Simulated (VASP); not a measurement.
**GaN: energy against strain**

GaN (wurtzite, P6_3mc, 11.756 Å³/atom and stress up to 0.19 GPa in the relaxed cell, c along z) under a strain ε along a direction in the basal plane (axis x), the other axes held. PBE in VASP (plane waves, PAW), 600 eV, 12×12×6 Γ-centred mesh, Gaussian smearing 0.05 eV; ions are relaxed, or left where forces stay under 0.02 eV/Å, within the symmetry of each cell.

Here s stands for strain and y for E less E0.

| strain (%) | E less E0 (meV/atom) |
|---|---|
| -1.50 | 2.86 |
| -1.00 | 1.29 |
| -0.50 | 0.35 |
| 0.00 | 0.00 |
| 0.50 | 0.25 |
| 1.00 | 1.08 |
| 1.50 | 2.47 |
| 3.00 | ? |

Task: Using a parabola, estimate the missing y at s = 3.00 from the other rows, showing the fit.

Result: Least squares gives y = 0.002 - 0.1207·s + 1.1833·s². Residuals (row less fit): 0.015, -0.016, -0.008, -0.002, 0.013, 0.015, -0.013; standard error 0.017 (degrees of freedom: 4). Twice the quadratic coefficient over the volume, 2 × 1.1833 meV × 10⁴ × 0.1602 / 11.756 Å³, is the elastic constant C11 = 323 ± 2 GPa (± standard error of the fit, which holds the terms cut off). At the withheld row, y = 0.002 - 0.1207 × 3.0 + 1.1833 × 3.0² = 10.290 meV/atom. The calculation gives 9.88 meV/atom, 0.410 meV/atom below the prediction (4.1 % of the range of y in the table). The row lies outside the fitted rows, so this is an extrapolation. From the scatter of the fitted rows alone, a prediction at this place has a standard error of 0.064 meV/atom, so the miss is 6.4 times that.

A polynomial of degree 3 through the 12 other runs of the series gives 9.88 there, so most of the miss is curvature that the fit leaves out. Rows are the converged runs of the series near zero and its far end; series whose fitted rows scatter by over a few per cent of the range, as at a crossing or softening among them, aren't shown in this form, nor equations of state whose B0' disagrees with the runs' pressures. Most that stay on the fit to the last digits aren't either.
